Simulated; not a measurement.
Take SrO in the rock salt structure (space group Fm-3m, No. 225; a = 5.195 Å) as the base. Axes: x, y, z lie along the cube axes.

All numbers come from Kohn–Sham DFT with the PBE functional, run with PAW and 420 eV plane waves, spin-orbit coupling left out.

For the base:

```
Property                            Result
---------------------  -------------------
Valence-band top at Γ  0.00, 0.00, 0.00 eV
Smallest direct gap                3.42 eV
```

One thing is altered: tensor shear ε_xy = +0.86 % (engineering shear γ = 0.0172); the atoms relax in the strained cell.

Question: Estimate the effect on the valence-band top at Γ.

Answer: The valence-band top at Γ (three highest levels, from the VBM) goes from 0.00, 0.00, 0.00 eV to 0.00, -0.02, -0.04 eV.

Question: How does this affect the smallest direct gap?

Answer: The smallest direct gap falls by 0.02 eV, from 3.42 eV to 3.40 eV.

Question: Estimate the effect on the energy relative to the base.

Answer: The energy goes up by 0.9 meV/atom.

Stability against distortions was not tested.
